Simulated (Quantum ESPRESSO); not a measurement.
Quantum ESPRESSO run on KHgF3 (Cmmm, 5 atoms in the cell): zone-centre phonon calculation.

Computed with LDA (PZ), GBRV 1.5 ultrasoft (LDA) pseudopotentials (plane waves; Quantum ESPRESSO).

```xyz
5
Lattice="3.1924 -3.1985 0.0000 3.1924 3.1985 0.0000 0.0000 0.0000 4.5108" Properties=species:S:1:pos:R:3 pbc="T T T"
K      0.0000     0.0000     2.2554
Hg     3.1924     0.0000     0.0000
F      1.5962     1.5992     0.0000
F      1.5962    -1.5992     0.0000
F      3.1924     0.0000     2.2554
```

Reference input (self-consistent single point, DFT, LDA (PZ), plane waves, GBRV 1.5 ultrasoft (LDA) pseudopotentials): ecutwfc = 40 Ry; ecutrho = 200 Ry; occupations = fixed; potentials = {K: k_lda_v1.4.uspp.F.UPF, Hg: hg_lda_v1.uspp.F.UPF, F: f_lda_v1.4.uspp.F.UPF}; K_POINTS = automatic 3 3 3 0 0 0; nbnd = 27; conv_thr = 1e-10 Ry; mixing_beta = 0.3. This run's input differs from it in these lines:

```diff
@@ -18,3 +18,3 @@
 &ELECTRONS
-   conv_thr = 1.0d-10
+   conv_thr = 7.3e-13
    mixing_beta = 0.3
```

Step 2 (ph.x):

```fortran
phonons at the zone centre
&INPUTPH
   prefix = 'KHgF3'
   outdir = './tmp/'
   tr2_ph = 1.0d-14
   fildyn = 'dyn.G'
   epsil = .true.
/
0.0 0.0 0.0
```

Step 3 (dynmat.x):

```fortran
&INPUT
   fildyn = 'dyn.G'
   asr = 'simple'
/
```

Output, abridged:

Output of step 1:

```
     Self-consistent Calculation

     iteration #  1     ecut=    40.00 Ry     beta= 0.30

     total energy              =    -310.28712216 Ry
     estimated scf accuracy    <       0.44750289 Ry

     iteration #  2     ecut=    40.00 Ry     beta= 0.30

     total energy              =    -310.36428009 Ry
     estimated scf accuracy    <       0.04730804 Ry

     iteration #  3     ecut=    40.00 Ry     beta= 0.30

     total energy              =    -310.35628112 Ry
     estimated scf accuracy    <       0.01853116 Ry

   [... 9 blocks of this kind left out ...]

     iteration # 13     ecut=    40.00 Ry     beta= 0.30

     total energy              =    -310.35896001 Ry
     estimated scf accuracy    <          7.8E-11 Ry

     iteration # 14     ecut=    40.00 Ry     beta= 0.30
     End of self-consistent calculation

     highest occupied, lowest unoccupied level (ev):     2.7168    3.5647

!    total energy              =    -310.35896001 Ry
     estimated scf accuracy    <          4.5E-14 Ry

     convergence has been achieved in  14 iterations

     Forces acting on atoms (cartesian axes, Ry/au):

     atom    1 type  1   force =     0.00000000    0.00000000    0.00000000
   [... zero for the other atoms too ...]

     Total force =     0.000000     Total SCF correction =     0.000000

          total   stress  (Ry/bohr**3)                   (kbar)     P=      -35.61
  -0.00024399   0.00000000   0.00000000          -35.89        0.00        0.00
   0.00000000  -0.00024490   0.00000000            0.00      -36.03        0.00
   0.00000000   0.00000000  -0.00023739            0.00        0.00      -34.92

   JOB DONE.
```

Output of step 2:

```
     Reading xml data from directory:

     ./tmp/KHgF3.save/

     G-vector sticks info
     --------------------
     sticks:   dense  smooth     PW     G-vecs:    dense   smooth      PW
     Sum        1161     937    261                29551    21251    3223

     Reading collected, re-writing distributed wavefunctions in ./tmp/

     Number and degeneracy of irreps per q-point
       N         xq(1)         xq(2)         xq(3)   N irreps
       1   0.000000000   0.000000000   0.000000000      15
     No degeneracy

     Calculation of q =    0.0000000   0.0000000   0.0000000

     phonons at the zone centre

     bravais-lattice index     =            0
     lattice parameter (alat)  =       8.5397  a.u.
     unit-cell volume          =     621.6357 (a.u.)^3
   [... lines left out ...]
     Representation     7      1 modes -  To be done

     Representation     8      1 modes -  To be done

     Representation     9      1 modes -  To be done

     Representation    10      1 modes -  To be done

     Representation    11      1 modes -  To be done

     Representation    12      1 modes -  To be done

     Representation    13      1 modes -  To be done

     Representation    14      1 modes -  To be done

     Representation    15      1 modes -  To be done

     Alpha used in Ewald sum =   1.8000
     Electric Fields Calculation

      iter #   1   av.it.:   8.2
      thresh= 1.000E-02 alpha_mix =  0.700 |ddv_scf|^2 =  4.314E-08

      iter #   2   av.it.:  14.7
      thresh= 2.077E-05 alpha_mix =  0.700 |ddv_scf|^2 =  4.592E-09

   [... 3 blocks of this kind left out ...]

      iter #   6   av.it.:  14.0
      thresh= 5.546E-08 alpha_mix =  0.700 |ddv_scf|^2 =  2.508E-15

     End of electric fields calculation
          Dielectric constant in cartesian axis

          (       3.128091912       0.000000000       0.000000000 )
          (       0.000000000       3.130822481       0.000000000 )
          (       0.000000000       0.000000000       3.132582859 )

          Effective charges (d Force / dE) in cartesian axis without acoustic sum rule applied (asr)

           atom    1  K     Mean Z*:        1.18666
      Ex  (        1.18709        0.00000        0.00000 )
      Ey  (        0.00000        1.18614        0.00000 )
      Ez  (        0.00000        0.00000        1.18674 )
           atom    2  Hg    Mean Z*:        2.59154
      Ex  (        2.58843        0.00000        0.00000 )
      Ey  (        0.00000        2.59294        0.00000 )
      Ez  (        0.00000        0.00000        2.59324 )
           atom    3  F     Mean Z*:       -1.26577
   [... lines left out ...]
     freq (   8-   8) =         -5.3  [cm-1]   --> B_1u            I
     freq (   9-   9) =         -5.0  [cm-1]   --> B_2u            I
     freq (  10-  10) =         89.4  [cm-1]   --> B_2u            I
     freq (  11-  11) =         89.6  [cm-1]   --> B_1u            I
     freq (  12-  12) =         89.6  [cm-1]   --> B_3u            I
     freq (  13-  13) =        381.8  [cm-1]   --> B_2u            I
     freq (  14-  14) =        382.1  [cm-1]   --> B_3u            I
     freq (  15-  15) =        386.0  [cm-1]   --> B_1u            I
   JOB DONE.
```

Output of step 3:

```
     diagonalizing the dynamical matrix ...

 q =      0.00000000     0.00000000     0.00000000
 **************************************************************************
     freq (    1) =      -2.788550 [THz] =     -93.016010 [cm-1]
 ( -0.600303   0.000000     0.000000   0.000000    -0.000000   0.000000   )
 (  0.002750   0.000000     0.000000   0.000000     0.000000   0.000000   )
 (  0.319095   0.000000     0.237774   0.000000     0.000000   0.000000   )
 (  0.319095   0.000000    -0.237774   0.000000     0.000000   0.000000   )
 (  0.568255   0.000000    -0.000000   0.000000     0.000000   0.000000   )
     freq (    2) =      -2.787617 [THz] =     -92.984899 [cm-1]
 (  0.000000   0.000000     0.603332   0.000000     0.000000   0.000000   )
   [... lines left out ...]
     freq (   15) =      11.576751 [THz] =     386.158841 [cm-1]
 ( -0.000000   0.000000     0.000000   0.000000    -0.008916   0.000000   )
 ( -0.000000   0.000000     0.000000   0.000000    -0.077369   0.000000   )
 (  0.000000   0.000000    -0.000000   0.000000    -0.077814   0.000000   )
 ( -0.000000   0.000000    -0.000000   0.000000    -0.077814   0.000000   )
 ( -0.000000   0.000000     0.000000   0.000000     0.990871   0.000000   )
 **************************************************************************
```

The run converged in 14 iterations. 

Summary of the result:
| Property | Result |
|---|---|
| Free energy E − TS | -4222.6488 eV |
| Top of the valence band (on the code's own zero) | 2.72 eV |
| Gap on the k-point mesh | 0.85 eV |
| Pressure | -3.56 GPa |
| Zone-centre frequencies (cm⁻¹; negative means imaginary) | -93, -93, -93, -74, -73, -73, 0, 0, 0, 89, 90, 90, 382, 382, 386 |
| ε∞ at this k-point mesh, which may be far from converged in small-gap cells (xx, yy, zz) | 3.13, 3.13, 3.13 |
| Born charges at this mesh (mean of the diagonal, e) | K 1.19, Hg 2.60, F -1.26, F -1.26, F -1.26 |

The starting cell comes from a database of computed structures (which also holds hypothetical and non-ambient phases and stackings), without a prior relaxation at this level. Its lattice was rescaled by up to half a per cent. The structure is a cubic perovskite but for a slight distortion of the cell, which lowers its symmetry to Cmmm. The forces vanish by symmetry, and the six imaginary modes show that the atoms sit at a saddle point, not a minimum, in this stretched cell. Spin-orbit coupling is off. With a pressure of about -4 GPa the cell is away from its equilibrium volume at this level. The frequencies listed for the zone centre hold no LO-TO term.
